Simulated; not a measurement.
```xyz
20
Lattice="3.3937 0.0000 0.0000 -1.6969 2.9391 0.0000 0.0000 0.0000 27.8572" Properties=species:S:1:pos:R:3 pbc="T T T"
B      0.0000     0.0000     0.0065
As     0.0000     0.0000     2.1050
B      0.0000     3.9188     2.8050
As     0.0000     3.9188     4.8843
B      0.0000     1.9594     5.5793
As     0.0000     1.9594     7.6612
B      0.0000     0.0000     8.3566
As     0.0000     0.0000    10.4385
B      0.0000     3.9188    11.1338
As     0.0000     3.9188    13.2143
B      0.0000     1.9594    13.9112
As     0.0000     1.9594    16.0115
B      0.0000     3.9188    16.7127
As     0.0000     3.9188    18.8111
B      0.0000     1.9594    19.5111
As     0.0000     1.9594    21.5901
B      0.0000     0.0000    22.2851
As     0.0000     0.0000    24.3654
B      0.0000     3.9188    25.0623
As     0.0000     3.9188    27.1625
```

Level of theory: PBE (plane waves to 420 eV, PAW). Spin–orbit coupling is left out; PBE gaps are too small against experiment. Its k-point mesh 9×9×2, Fermi–Dirac width 0.01 eV.

Task: Which polytype is this, and how does it compare with the cubic form?

Result: BAs 10H (hcccchhcch), stacking ACBACBCBAC, hexagonality 40 %, space group P3m1 (a stacking that need not occur in nature); +2.7 meV/atom against 3C, layer spacing over a = 0.8208 (ideal 0.8165).
